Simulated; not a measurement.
System: cubic perovskite PbTiO3 (cubic high-temperature phase). Method: PBE0 (PAW).

Settings: plane-wave cutoff 460 eV, 6×6×6 k mesh, Fermi–Dirac smearing 0.01 eV, no spin polarisation, scalar-relativistic PAW data made under PBE.

Cell (relaxed at this level):

```xyz
5
Lattice="3.9222 0.0000 0.0000 0.0000 3.9222 0.0000 0.0000 0.0000 3.9222" Properties=species:S:1:pos:R:3 pbc="T T T"
Ti     1.9611     1.9611     1.9611
Pb     0.0000     0.0000     0.0000
O      1.9611     0.0000     1.9611
O      0.0000     1.9611     1.9611
O      1.9611     1.9611     0.0000
```

### Question
Predict the bulk modulus B0, smallest direct gap on the k points sampled, pressure derivative B′ of the bulk modulus and Γ–Γ gap.

### Answer

- bulk modulus B0: 199 GPa
- smallest direct gap on the k points sampled: 3.43 eV
- pressure derivative B′ of the bulk modulus: 4.3
- Γ–Γ gap: 4.91 eV

Note: the relaxation could not lower the start's symmetry, so the cell can be a saddle point above a distorted one.

Spin–orbit coupling is not included; with these elements it can move the gap by several tenths of an eV or more.

Static lattice: no zero-point or thermal effects.

The result took about 19 core-minutes (a rough figure).

The program is a quantum-chemistry and plane-wave code.
